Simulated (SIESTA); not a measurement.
A self-consistent single point of a (110) slab of Sr3P (cut from a parent of space group no. 194; 16 atoms in the cell) with SIESTA

Level of theory: SIESTA 5.4.2 with LDA PW92, numerical atomic orbitals DZP, PseudoDojo LDA standard norm-conserving potentials (rewritten from UPF to PSML).

Input:

```
# files in the folder: Sr.psml P.psml (PseudoDojo LDA standard)
SystemName  Sr3P
SystemLabel Sr3P

NumberOfAtoms                16
NumberOfSpecies              2
%block ChemicalSpeciesLabel
  1 38 Sr
  2 15 P
%endblock ChemicalSpeciesLabel
LatticeConstant              1.0 Bohr
%block LatticeVectors
    10.356568437    0.000000000    0.000000000
     0.000000000   24.659939489    0.000000000
     0.000000000    0.000000000   36.374204337
%endblock LatticeVectors
AtomicCoordinatesFormat      Ang
%block AtomicCoordinatesAndAtomicSpecies
     1.370115000   10.957033351    9.481299878  1
     4.110345000    8.617183649    5.999995758  1
     4.110345000    8.617183649    9.481299878  1
     1.370115000   10.957033351    5.999995758  1
     1.370115000    0.922519798    7.740609321  1
     4.110345000    5.602206153    7.740609321  1
     1.370115000    4.432294351   13.248404242  1
     4.110345000    2.092444649    9.767003880  1
     4.110345000    2.092444649   13.248404242  1
     1.370115000    4.432294351    9.767003880  1
     1.370115000    7.447258798   11.507694437  1
     4.110345000   12.126945153   11.507694437  1
     4.110345000   11.962025850    7.740609321  2
     1.370115000    7.612191150    7.740609321  2
     4.110345000    5.437286850   11.507694437  2
     1.370115000    1.087452150   11.507694437  2
%endblock AtomicCoordinatesAndAtomicSpecies

XC.functional                LDA
XC.authors                   PW92
PAO.BasisSize                DZP
PAO.EnergyShift              0.01 Ry
MeshCutoff                   350 Ry
%block kgrid.MonkhorstPack
    6   0   0  0.0
    0   3   0  0.0
    0   0   1  0.0
%endblock kgrid.MonkhorstPack
OccupationFunction           FD
ElectronicTemperature        1160.45 K
Slab.DipoleCorrection        vacuum

MaxSCFIterations             150
SCF.Mixer.Method             Pulay
SCF.Mixer.Weight             0.1
SCF.Mixer.History            8
SCF.DM.Tolerance             1.0E-04
Diag.ParallelOverK           true
WriteForces                  true
Charge.Mulliken              end
```

The program printed (abridged):

```
reinit: Reading from file input.fdf

reinit: System Name: Sr3P
reinit: System Label: Sr3P

coor:   Atomic-coordinates input format  =     Cartesian coordinates
coor:                                          (in Angstroms)

siesta: Atomic coordinates (Bohr) and species
siesta:      2.58914  20.70579  17.91706  1        1
siesta:      7.76743  16.28412  11.33835  1        2
siesta:      7.76743  16.28412  17.91706  1        3
siesta:      2.58914  20.70579  11.33835  1        4
siesta:      2.58914   1.74331  14.62763  1        5
siesta:      7.76743  10.58664  14.62763  1        6
siesta:      2.58914   8.37582  25.03586  1        7
siesta:      7.76743   3.95415  18.45696  1        8
siesta:      7.76743   3.95415  25.03586  1        9
siesta:      2.58914   8.37582  18.45696  1       10
siesta:      2.58914  14.07328  21.74639  1       11
siesta:      7.76743  22.91661  21.74639  1       12
siesta:      7.76743  22.60495  14.62763  2       13
siesta:      2.58914  14.38496  14.62763  2       14
siesta:      7.76743  10.27498  21.74639  2       15
siesta:      2.58914   2.05499  21.74639  2       16

siesta: System type = slab

initatomlists: Number of atoms, orbitals, and projectors:     16   160   288

siesta: ******************** Simulation parameters ****************************
redata: Spin configuration                          = none
redata: Time-Reversal Symmetry                      = T
redata: Number of Atomic Species                    =        2
redata: Mesh Cutoff                                 =   350.0000 Ry
redata: Net charge of the system                    =     0.0000 |e|
redata: Min. number of SCF Iter                     =        0
redata: Max. number of SCF Iter                     =      150
redata: SCF convergence failure will abort job
redata: SCF mix quantity                            = Hamiltonian
redata: Mix DM or H after convergence               =   F
   [... lines left out ...]
superc: Number of atoms, orbitals, and projectors:    240   2400   4320

outcell: Unit cell vectors (Ang):
        5.480460    0.000000    0.000000
        0.000000   13.049478    0.000000
        0.000000    0.000000   19.248400

outcell: Cell vector modules (Ang)   :    5.480460   13.049478   19.248400
outcell: Cell angles (23,13,12) (deg):     90.0000     90.0000     90.0000
outcell: Cell volume (Ang**3)        :   1376.5906
new_DM -- step:     1
Initializing Density Matrix...

Attempting to read DM from file... Failed...
DM filled with atomic data:

InitMesh: MESH = 64 x 150 x 240 = 2304000
InitMesh: Mesh cutoff (required, used) =   350.000   365.173 Ry

dipole: A dipole layer will be introduced in the vacuum
dipole: region to compensate the vacuum field
dipole: Dipole direction     0.000000     0.000000    -1.000000
dipole: Field tolerance [eV/Ang/e]     0.000100
dipole: Vacuum plane point automatically determined

Dipole moment in unit cell =       0.0000       0.0000      -0.0000 D
Electric field for dipole correction =    -0.000000    -0.000000     0.000000 eV/Ang/e

stepf: Fermi-Dirac step function
Dipole moment in unit cell =       0.0000       0.0000      -0.0004 D
Electric field for dipole correction =    -0.000000    -0.000000     0.000010 eV/Ang/e
        iscf     Eharris(eV)        E_KS(eV)     FreeEng(eV)     dDmax    Ef(eV) dHmax(eV)
   scf:    1   -11837.707951   -11908.925661   -11909.250312  1.324373 -2.514130  8.292625
Dipole moment in unit cell =      -0.0000      -0.0000       0.0002 D
Electric field for dipole correction =     0.000000     0.000000    -0.000004 eV/Ang/e
   scf:    2   -11919.591687   -11914.683544   -11914.996922  0.049663 -2.432345  5.167302
Dipole moment in unit cell =       0.0000       0.0000      -0.0016 D
Electric field for dipole correction =    -0.000000    -0.000000     0.000043 eV/Ang/e
   scf:    3   -11922.415225   -11919.633698   -11919.930910  0.158529 -2.367512  2.143618
Dipole moment in unit cell =      -0.0000      -0.0000       0.0122 D
Electric field for dipole correction =     0.000000     0.000000    -0.000334 eV/Ang/e
   scf:    4   -11920.580450   -11920.203409   -11920.507811  0.078200 -2.452733  1.234551
Dipole moment in unit cell =       0.0000       0.0000      -0.0980 D
   [... lines left out ...]
Dipole moment in unit cell =      -0.0000      -0.0000       0.0010 D
Electric field for dipole correction =     0.000000     0.000000    -0.000028 eV/Ang/e
   scf:   10   -11920.401837   -11920.397286   -11920.712283  0.012803 -2.570765  0.003022
Dipole moment in unit cell =       0.0000       0.0000      -0.0110 D
Electric field for dipole correction =    -0.000000    -0.000000     0.000300 eV/Ang/e
   scf:   11   -11920.397000   -11920.397145   -11920.712300  0.001224 -2.569489  0.004764
Dipole moment in unit cell =       0.0000       0.0000      -0.0001 D
Electric field for dipole correction =    -0.000000    -0.000000     0.000003 eV/Ang/e
   scf:   12   -11920.397161   -11920.397154   -11920.712301  0.000376 -2.569602  0.000476
Dipole moment in unit cell =      -0.0000      -0.0000       0.0001 D
Electric field for dipole correction =     0.000000     0.000000    -0.000003 eV/Ang/e
   scf:   13   -11920.397148   -11920.397151   -11920.712302  0.000044 -2.569608  0.000315
SCF Convergence by DM+H criterion
max |DM_out - DM_in|         :     0.0000437288
max |H_out - H_in|      (eV) :     0.0003154746
SCF cycle converged after 13 iterations

Using DM_out to compute the final energy and forces
Dipole moment in unit cell =      -0.0000      -0.0000       0.0001 D
Electric field for dipole correction =     0.000000     0.000000    -0.000003 eV/Ang/e

siesta: E_KS(eV) =           -11920.3972

siesta: E_KS - E_eggbox =    -11920.3972

siesta: Atomic forces (eV/Ang):
     1   -0.000000    0.079405    0.337046
     2    0.000000    0.058800   -1.512925
     3    0.000000   -0.079440    0.337035
     4    0.000000   -0.058825   -1.512944
     5    0.000000    1.206942   -0.837132
     6    0.000000   -1.206873   -0.837152
     7   -0.000000   -0.058686    1.512645
     8   -0.000000   -0.079448   -0.336776
     9    0.000000    0.058662    1.512625
    10    0.000000    0.079413   -0.336787
    11   -0.000000    1.206838    0.837126
    12    0.000000   -1.206772    0.837147
    13   -0.000000   -0.291258    0.895639
    14   -0.000000    0.291250    0.895637
    15   -0.000000   -0.291348   -0.895592
    16    0.000000    0.291340   -0.895590
   Tot    0.000000   -0.000002    0.000001
   Max    1.512944
   Res    0.674294    sqrt( Sum f_i^2 / 3N )
   Max    1.512944    constrained

Stress tensor Voigt[x,y,z,yz,xz,xy] (kbar):        3.55      -22.76      -24.81       -0.00       -0.00        0.00
(Free)E + p*V (eV/cell)   -11908.1047
Target enthalpy (eV/cell)   -11920.7123

siesta: Program's energy decomposition (eV):
siesta: Ebs     =     -2912.233363
siesta: Eions   =     21717.465570
siesta: Ena     =      7492.038679
siesta: Ekin    =      3229.018438
siesta: Enl     =      1807.819343
siesta: Eso     =         0.000000
siesta: Edftu   =         0.000000
siesta: DEna    =       180.284752
siesta: DUscf   =         6.161446
siesta: DUext   =         0.000000
siesta: Ex      =     -2607.440275
siesta: Ec      =      -310.813964
siesta: Exc     =     -2918.254239
siesta: Eharris =    -11920.397148
siesta: Etot    =    -11920.397151
siesta: FreeEng =    -11920.712302

siesta: Atomic forces (eV/Ang):
   [... lines left out ...]
siesta: Cell volume =       1376.590560 Ang**3
siesta:          14.67360838         11.73884595  kBar
   [... lines left out ...]
               3Pdxy   3Pdyz   3Pdz2   3Pdxz   3Pdx2-y2
  13  5.626   1.776  -0.024   1.408   1.372   1.687  -0.166  -0.130  -0.349
              0.010   0.007   0.007   0.014   0.014
  14  5.626   1.776  -0.024   1.408   1.372   1.687  -0.166  -0.130  -0.349
              0.010   0.007   0.007   0.014   0.014
  15  5.626   1.776  -0.024   1.408   1.372   1.687  -0.166  -0.130  -0.349
              0.010   0.007   0.007   0.014   0.014
  16  5.626   1.776  -0.024   1.408   1.372   1.687  -0.166  -0.130  -0.349
              0.010   0.007   0.007   0.014   0.014

mulliken: Qtot =      140.000

Mulliken Atomic Populations:
Atom #   charge [q] valence [e]  Species
     1     0.004176    9.995824  Sr
     2     0.285498    9.714502  Sr
     3     0.004178    9.995822  Sr
     4     0.285498    9.714502  Sr
     5     0.336451    9.663549  Sr
     6     0.336448    9.663552  Sr
     7     0.285470    9.714530  Sr
     8     0.004196    9.995804  Sr
     9     0.285470    9.714530  Sr
    10     0.004194    9.995806  Sr
    11     0.336458    9.663542  Sr
    12     0.336455    9.663545  Sr
    13    -0.626147    5.626147  P
    14    -0.626142    5.626142  P
    15    -0.626104    5.626104  P
    16    -0.626100    5.626100  P
 Total    -0.000000

siesta: Electric dipole (a.u.)  =   -0.000000   -0.000000    0.000045
siesta: Electric dipole (Debye) =   -0.000000   -0.000000    0.000115
```

The run converged in 13 iterations.

The starting cell comes from a database of computed structures (which also holds hypothetical and non-ambient phases and stackings), without a prior relaxation at this level. The slab is cut from that crystal, and its faces are unrelaxed. Spin polarisation is off, though cut faces can carry moments; the slab shows no gap. Values carry the incompleteness of an atom-centred basis. Forces in this geometry exceed 1 eV/Å.

Cost on one core of a shared machine: roughly 70 s.
